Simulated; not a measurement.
An input (PBE-D3(BJ), no spin-orbit coupling):

Input:
```yaml
crystal:
  lattice:
    - [3.7690111676, 0, 0]
    - [-1.8845055838, 3.4579445477, 0]
    - [0, 0, 15.9597078522]
  atoms:
    - { symbol: Ga, position: [0.3333333333, 0.6666666667, 0.173446802] }
    - { symbol: Ga, position: [0.6666666667, 0.3333333333, 0.673446802] }
    - { symbol: Ga, position: [0.6666666667, 0.3333333333, 0.826553198] }
    - { symbol: Ga, position: [0.3333333333, 0.6666666667, 0.326553198] }
    - { symbol: Se, position: [0.3333333333, 0.6666666667, 0.5995928636] }
    - { symbol: Se, position: [0.6666666667, 0.3333333333, 0.0995928636] }
    - { symbol: Se, position: [0.6666666667, 0.3333333333, 0.4004071364] }
    - { symbol: Se, position: [0.3333333333, 0.6666666667, 0.9004071364] }
basis: { ecutwfc: 420, ecutrho_ratio: 4, xc_grid: 2, fft_grid_basis: typed }
kpoints: { mp_grid: { grid: [10, 10, 2] } }
hamiltonian:
  xc: pbe
  dispersion: d3bj
  pseudopotentials: { kind: paw }
scf: { occupations: { method: fermi_dirac, width: 0.05 }, convergence: { dr2_threshold: 0.0000000008 } }
relax: { f_tol: 0.005, max_steps: 50 }
output: { forces: true, stress: true }
checkpoint: { write: state.ck, write_every: 1000 }
```

**Question.** Which symmetry and how many k-points will the program report, and about how many plane waves at Γ?

**Answer.** Space group Cmcm (ITA 63) with 8 operations, k-points 62 of 200, and 4097 plane waves at Γ.

**Question.** And the final pressure?

**Answer.** -2.08 GPa (compression positive).

The cells carry an imposed strain or load. Stability against distortions was not tested. The cell was made from GaSe in the beta-GaS type structure (space group P6_3/mmc, No. 194; layered, stacked along the Cartesian z axis) by this change: uniaxial strain ε_yy = +5.94 %.
